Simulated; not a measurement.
Σ25 (001) twist, annealed from start 1, in Al (fcc)

Prepared with LAMMPS with Mendelev's EAM (Al_mm.eam.fs): 40 ps at 600 K, cooling over 40 ps and minimisation with the cell free along the normal, at the potential's lattice parameter; then scaled to the PBE one. Geometry as solved with PBE, support functions at accuracy medium on the grid of 420 eV (unnamed code).

```xyz
396
Lattice="14.29 0.00 0.00 0.00 14.29 0.00 0.00 0.00 32.26" Properties=species:S:1:pos:R:3 pbc="T T T"
Al    12.68     0.67     0.99
Al     8.68     1.25     1.00
Al    10.97     2.96     0.99
Al    13.26     4.67     0.99
Al     4.67     1.82     0.99
Al     6.96     3.53     0.99
Al     9.26     5.24     0.99
Al    11.55     6.95     0.98
Al    13.83     8.66     0.99
Al     0.68     2.39     0.98
Al     2.95     4.11     0.99
Al     5.23     5.81     0.98
Al     7.53     7.52     1.00
Al     9.82     9.24     1.00
Al    12.11    10.95     1.00
Al     0.11    12.67     1.00
Al     1.25     6.38     0.99
Al     3.52     8.09     0.99
Al     5.82     9.81     1.00
Al     8.11    11.52     1.00
Al    10.40    13.24     1.00
Al     1.82    10.37     0.98
Al     4.10    12.10     1.00
Al     6.39    13.81     1.00
Al     2.38     0.10     1.00
Al    10.68     0.96     3.02
Al    12.97     2.67     3.02
Al    12.68     0.67     5.05
Al     6.68     1.53     3.02
Al     8.96     3.24     3.02
Al    11.25     4.95     3.02
Al    13.54     6.67     3.02
Al     8.68     1.24     5.04
Al    10.96     2.96     5.05
Al    13.25     4.67     5.05
Al     0.39     0.39     3.02
Al     2.67     2.10     3.02
Al     4.96     3.81     3.02
Al     7.25     5.52     3.02
Al     9.54     7.23     3.02
Al    11.82     8.95     3.02
Al    14.11    10.67     3.02
Al     4.67     1.81     5.05
Al     6.96     3.53     5.05
Al     9.25     5.24     5.05
Al    11.53     6.95     5.05
Al    13.82     8.67     5.05
Al     0.96     4.38     3.02
Al     3.25     6.10     3.02
Al     5.53     7.81     3.02
Al     7.82     9.52     3.02
Al    10.10    11.24     3.02
Al    12.40    12.95     3.02
Al     0.68     2.38     5.05
Al     2.96     4.10     5.05
Al     5.25     5.81     5.04
Al     7.53     7.52     5.05
Al     9.82     9.24     5.05
Al    12.11    10.95     5.04
Al     0.11    12.67     5.05
Al     1.53     8.38     3.02
Al     3.81    10.10     3.02
Al     6.11    11.81     3.02
Al     8.39    13.53     3.02
Al     1.25     6.38     5.05
Al     3.53     8.09     5.05
Al     5.82     9.81     5.05
Al     8.10    11.53     5.05
Al    10.39    13.24     5.05
Al     2.10    12.38     3.02
Al     4.38    14.10     3.02
Al     1.82    10.38     5.05
Al     4.10    12.10     5.05
Al     6.40    13.81     5.05
Al     2.39     0.09     5.05
Al    10.68     0.95     7.08
Al    12.96     2.67     7.08
Al    12.68     0.66     9.10
Al     6.68     1.53     7.08
Al     8.96     3.24     7.07
Al    11.25     4.95     7.08
Al    13.53     6.67     7.08
Al     8.67     1.24     9.10
Al    10.96     2.95     9.10
Al    13.25     4.67     9.11
Al     0.39     0.38     7.07
Al     2.68     2.10     7.07
Al     4.96     3.81     7.08
Al     7.25     5.52     7.07
Al     9.53     7.24     7.08
Al    11.82     8.95     7.08
Al    14.11    10.67     7.07
Al     4.68     1.81     9.10
Al     6.96     3.53     9.11
Al     9.25     5.24     9.11
Al    11.53     6.95     9.10
Al    13.82     8.67     9.10
Al     0.96     4.38     7.07
Al     3.25     6.10     7.07
Al     5.54     7.81     7.08
Al     7.82     9.53     7.08
Al    10.11    11.24     7.08
Al    12.39    12.95     7.08
Al     0.67     2.38     9.10
Al     2.96     4.10     9.10
Al     5.25     5.81     9.10
Al     7.54     7.52     9.10
Al     9.82     9.24     9.10
Al    12.11    10.96     9.10
Al     0.10    12.67     9.10
Al     1.53     8.38     7.07
Al     3.82    10.10     7.08
Al     6.11    11.81     7.08
Al     8.39    13.53     7.07
Al     1.25     6.38     9.10
Al     3.53     8.10     9.10
Al     5.82     9.81     9.10
Al     8.10    11.53     9.11
Al    10.39    13.24     9.10
Al     2.10    12.38     7.07
Al     4.39    14.10     7.07
Al     1.82    10.38     9.10
Al     4.10    12.09     9.11
Al     6.39    13.81     9.10
Al     2.39     0.09     9.10
Al    10.67     0.95    11.13
Al    12.96     2.67    11.13
Al    12.68     0.66    13.16
Al     6.68     1.52    11.13
Al     8.96     3.24    11.13
Al    11.25     4.95    11.13
Al    13.54     6.66    11.13
Al     8.67     1.24    13.16
Al    10.96     2.95    13.16
Al    13.25     4.67    13.16
Al     0.39     0.38    11.13
Al     2.68     2.10    11.13
Al     4.97     3.81    11.13
Al     7.25     5.52    11.13
Al     9.53     7.24    11.14
Al    11.82     8.96    11.13
Al    14.11    10.67    11.13
Al     4.68     1.81    13.16
Al     6.96     3.52    13.16
Al     9.24     5.24    13.16
Al    11.53     6.95    13.16
Al    13.82     8.67    13.16
Al     0.96     4.38    11.13
Al     3.25     6.09    11.13
Al     5.54     7.81    11.13
Al     7.82     9.52    11.13
Al    10.11    11.24    11.13
Al    12.39    12.95    11.13
Al     0.67     2.38    13.16
Al     2.96     4.09    13.16
Al     5.25     5.81    13.16
Al     7.53     7.53    13.16
Al     9.82     9.24    13.16
Al    12.10    10.95    13.16
Al     0.11    12.66    13.16
Al     1.53     8.39    11.13
Al     3.82    10.10    11.13
Al     6.10    11.81    11.13
Al     8.39    13.53    11.13
Al     1.25     6.38    13.16
Al     3.54     8.10    13.16
Al     5.82     9.81    13.16
Al     8.10    11.53    13.16
Al    10.39    13.24    13.16
Al     2.10    12.38    11.13
Al     4.39    14.09    11.13
Al     1.82    10.39    13.16
Al     4.11    12.10    13.16
Al     6.39    13.81    13.16
Al     2.39     0.09    13.16
Al    10.67     0.95    15.19
Al    12.96     2.66    15.18
Al     6.68     1.51    15.20
Al     8.96     3.23    15.19
Al    11.24     4.95    15.18
Al    13.53     6.67    15.18
Al     0.39     0.37    15.18
Al     2.68     2.09    15.18
Al     4.97     3.81    15.18
Al     7.25     5.53    15.18
Al     9.53     7.24    15.19
Al    11.82     8.96    15.18
Al    14.10    10.67    15.18
Al     0.97     4.38    15.18
Al     3.25     6.10    15.18
Al     5.54     7.82    15.20
Al     7.82     9.54    15.19
Al    10.09    11.24    15.20
Al    12.39    12.95    15.18
Al     1.54     8.39    15.18
Al     3.83    10.10    15.19
Al     6.11    11.81    15.19
Al     8.38    13.52    15.19
Al     2.12    12.38    15.19
Al     4.40    14.09    15.19
Al    10.95     2.94    17.20
Al     8.66     1.21    17.23
Al     9.24     5.25    17.20
Al    11.53     6.96    17.20
Al     4.69     1.80    17.21
Al     6.96     3.52    17.21
Al     7.53     7.55    17.23
Al     9.81     9.26    17.21
Al    12.09    10.96    17.22
Al     0.68     2.37    17.19
Al     2.97     4.09    17.20
Al     5.26     5.81    17.21
Al     3.55     8.10    17.20
Al     5.84     9.86    17.27
Al     8.07    11.53    17.25
Al    10.38    13.22    17.22
Al    13.24     4.66    17.20
Al     1.25     6.39    17.20
Al     1.83    10.39    17.21
Al     4.14    12.09    17.26
Al     6.39    13.76    17.27
Al    13.82     8.68    17.20
Al     0.10    12.67    17.20
Al     2.39     0.08    17.21
Al    12.67     0.66    17.20
Al     8.95     3.24    19.21
Al    11.24     4.96    19.21
Al    10.95     2.95    21.22
Al     4.97     3.80    19.21
Al     7.25     5.52    19.22
Al     9.50     7.26    19.22
Al    11.82     8.97    19.21
Al     6.96     3.52    21.21
Al     9.24     5.25    21.22
Al    11.51     6.97    21.22
Al     0.38     0.36    19.21
Al     2.70     2.07    19.20
Al     3.27     6.10    19.21
Al     5.56     7.82    19.22
Al     7.79     9.65    19.27
Al    10.06    11.25    19.26
Al    12.38    12.94    19.22
Al     2.97     4.09    21.21
Al     5.26     5.81    21.21
Al     7.53     7.54    21.20
Al     9.77     9.30    21.20
Al    10.33    13.19    21.20
Al    10.64     0.93    19.22
Al    12.95     2.66    19.20
Al     0.96     4.38    19.21
Al     3.87    10.15    19.22
Al     8.33    13.40    19.27
Al     6.68     1.50    19.22
Al    12.66     0.64    21.22
Al     0.68     2.38    21.22
Al     1.26     6.39    21.22
Al     3.56     8.12    21.21
Al     5.88     9.93    21.15
Al     6.42    13.69    21.16
Al     8.66     1.22    21.20
Al    13.53     6.67    19.21
Al     1.56     8.41    19.21
Al     2.11    12.38    19.21
Al     4.44    14.03    19.22
Al    13.25     4.67    21.22
Al    13.83     8.68    21.22
Al     1.83    10.39    21.21
Al     4.14    12.09    21.16
Al     4.70     1.79    21.20
Al    14.11    10.67    19.21
Al    12.10    10.96    21.21
Al     0.11    12.67    21.21
Al     2.39     0.08    21.21
Al    10.67     0.95    23.21
Al     8.96     3.24    23.21
Al    11.25     4.96    23.24
Al    10.97     2.96    25.24
Al     4.96     3.80    23.23
Al     7.24     5.53    23.21
Al     9.53     7.24    23.21
Al    10.07    11.24    23.16
Al     6.96     3.52    25.23
Al     9.25     5.24    25.23
Al    11.55     6.94    25.25
Al     0.39     0.39    23.23
Al     0.97     4.39    23.23
Al     3.25     6.10    23.23
Al     5.55     7.83    23.19
Al     7.82     9.57    23.15
Al     6.14    11.81    23.16
Al     8.37    13.48    23.15
Al     2.92     4.11    25.29
Al     5.23     5.81    25.25
Al     7.52     7.53    25.21
Al     9.82     9.24    25.21
Al    10.39    13.24    25.21
Al    12.97     2.67    23.23
Al    13.54     6.67    23.23
Al     1.54     8.38    23.23
Al     3.83    10.11    23.20
Al     4.39    14.08    23.21
Al     6.68     1.50    23.19
Al     0.68     2.42    25.29
Al     1.24     6.35    25.28
Al     3.52     8.09    25.23
Al     5.82     9.81    25.21
Al     8.10    11.52    25.21
Al     6.39    13.81    25.21
Al     8.68     1.23    25.20
Al    11.82     8.96    23.22
Al    14.11    10.67    23.22
Al     2.11    12.38    23.20
Al     2.68     2.10    23.23
Al    13.30     4.67    25.30
Al    13.84     8.66    25.24
Al     1.82    10.38    25.24
Al     4.11    12.10    25.21
Al     4.68     1.82    25.23
Al    12.39    12.94    23.21
Al    12.10    10.95    25.21
Al     0.11    12.66    25.23
Al     2.38     0.10    25.23
Al    12.69     0.67    25.23
Al     8.97     3.24    27.23
Al    11.27     4.96    27.24
Al    10.99     2.98    29.22
Al     4.95     3.83    27.24
Al     7.25     5.53    27.23
Al     9.53     7.23    27.23
Al    10.11    11.23    27.23
Al     6.96     3.54    29.23
Al     9.25     5.24    29.23
Al    11.55     6.93    29.22
Al     0.40     0.38    27.23
Al     2.63     2.16    27.24
Al     3.12     6.07    27.29
Al     5.51     7.78    27.24
Al     7.81     9.52    27.23
Al     8.39    13.52    27.23
Al    10.70     0.97    27.22
Al     4.66     1.84    29.22
Al     5.23     5.81    29.22
Al     7.52     7.51    29.23
Al     9.82     9.22    29.24
Al    12.13    10.93    29.24
Al    13.02     2.72    27.24
Al    13.66     6.60    27.29
Al     1.53     8.35    27.28
Al     3.80    10.10    27.23
Al     6.10    11.81    27.22
Al     6.68     1.54    27.22
Al     0.68     2.42    29.18
Al     2.84     4.16    29.17
Al     3.47     8.05    29.22
Al     5.80     9.79    29.24
Al     8.10    11.53    29.24
Al    10.40    13.24    29.24
Al     8.69     1.25    29.23
Al    11.84     8.93    27.24
Al    14.11    10.66    27.24
Al     2.11    12.38    27.23
Al     4.37    14.12    27.23
Al    13.38     4.70    29.18
Al     1.53     8.34    31.19
Al     1.81    10.38    29.23
Al     4.09    12.10    29.23
Al     6.39    13.82    29.24
Al    12.41    12.94    27.23
Al    13.87     8.61    29.22
Al     0.11    12.67    29.23
Al     2.38     0.10    29.23
Al    12.70     0.67    29.23
Al     8.98     3.25    31.24
Al    11.28     4.96    31.21
Al     6.67     1.54    31.24
Al     7.24     5.52    31.23
Al     9.54     7.23    31.24
Al    11.83     8.94    31.24
Al     0.39     0.39    31.23
Al     2.66     2.11    31.22
Al     4.94     3.83    31.21
Al     5.52     7.80    31.23
Al     7.82     9.51    31.25
Al    10.11    11.24    31.25
Al    12.40    12.95    31.24
Al    10.68     0.96    31.25
Al    12.98     2.67    31.23
Al     0.97     4.42    31.19
Al     3.81    10.09    31.24
Al     6.10    11.81    31.24
Al     8.39    13.53    31.25
Al    13.59     6.65    31.17
Al     3.20     6.09    31.17
Al     2.10    12.39    31.24
Al     4.38    14.11    31.24
Al    14.12    10.66    31.23
```
